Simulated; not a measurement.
The reference is GaAs in the zinc blende structure (space group F-43m, No. 216).

```
CELL_PARAMETERS angstrom
      0.00000     2.87279     2.87279
      2.87279     0.00000     2.87279
      2.87279     2.87279     0.00000
ATOMIC_POSITIONS crystal
  Ga 0.00000 0.00000 0.00000
  As 0.25000 0.25000 0.25000
```

Cartesian axes are those of the cell as printed.

The values are results of PBE, no spin-orbit coupling, not measurements.

Strains are applied to the cell and any free atomic positions relax; under biaxial strain the out-of-plane vector relaxes too.

One change was made to it. Results:

```tsv
quantity	base	after
volume per atom	23.71 Å³	24.18 Å³
pressure (mean of the normal stresses, compression positive)	0.0 GPa	-1.1 GPa
band gap	0.16 eV	zero
energy relative to the base (free energy F)	0 meV/atom	+3.2 meV/atom
```

Q: Name the change that was made.
(A) biaxial strain −2.08 %, plane normal [111], relaxed out of plane
(B) biaxial strain −1.67 %, plane normal [111], relaxed out of plane
(C) biaxial strain +2.08 %, plane normal [111], relaxed out of plane
(D) biaxial strain +1.25 %, plane normal [111], relaxed out of plane
(E) biaxial strain +0.83 %, plane normal [111], relaxed out of plane

A: D, biaxial strain +1.25 %, plane normal [111], relaxed out of plane. For comparison, the energy relative to the base in the other runs: biaxial strain +0.83 %, plane normal [111], relaxed out of plane gives +1.4 meV/atom; biaxial strain −2.08 %, plane normal [111], relaxed out of plane gives +9.7 meV/atom; biaxial strain −1.67 %, plane normal [111], relaxed out of plane gives +6.2 meV/atom; biaxial strain +2.08 %, plane normal [111], relaxed out of plane gives +8.6 meV/atom.

No phonon test of stability was made. The final runs are not spin-polarised. Gaps under 0.05 eV, about the width of the smearing, are given as zero. The zero or small gap of GaAs can change with the level of theory.
